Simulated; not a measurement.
Consider ZnSe in the zinc blende structure (space group F-43m, No. 216; a = 5.633 Å). Axes: x, y, z lie along the cube axes.

Calculations: PBEsol, no spin-orbit coupling.

Strains are applied to the cell and any free atomic positions relax.

One change was made to it. Results:

The band gap falls by 0.10 eV, from 1.24 eV to 1.14 eV; the gap character remains direct at Γ; the valence-band top at Γ (three highest levels, from the VBM) changes from 0.00, 0.00, 0.00 eV to 0.00, -0.09, -0.17 eV.

Task: Name the change that was made.
(A) tensor shear ε_xy = +0.57 %
(B) tensor shear ε_xy = +2.00 %
(C) tensor shear ε_xy = +1.43 %

Result: C, tensor shear ε_xy = +1.43 %. For comparison, the band gap in the other runs: tensor shear ε_xy = +2.00 % gives 1.10 eV; tensor shear ε_xy = +0.57 % gives 1.20 eV.

No phonon test of stability was made. Labels are those of the standard path for the cell's own space group.
